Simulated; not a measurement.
A structure of WSe2 on WSe2 (WSe2 trigonal-prismatic (1H); facing atoms over hollows or bridges) off equilibrium:

```xyz
6
Lattice="3.2855 0.0000 0.0000 -1.6427 2.8453 0.0000 0.0000 0.0000 28.0200" Properties=species:S:1:pos:R:3 pbc="T T T"
Se     1.6427     0.9484     9.0000
W      0.0000     1.8969    10.6800
Se     1.6427     0.9484    12.3600
Se     0.8214     2.3711    15.6600
W     -0.8214     1.4226    17.3400
Se     0.8214     2.3711    19.0200
```

Calculation: PBE+D3(BJ) (plane waves to 420 eV, PAW). No spin–orbit coupling. Its k-point mesh 12×12×1, Fermi–Dirac width 0.01 eV. A dipole correction is on.

What forces act on the atoms (eV/Å, in the order given)?


```
atom      Fx      Fy      Fz
----  ------  ------  ------
Se1   -0.004  -0.002  -0.072
W2     0.012   0.007   0.034
Se3    0.008   0.005   0.091
Se4   -0.008  -0.005  -0.091
W5    -0.012  -0.007  -0.034
Se6    0.004   0.002   0.072
```
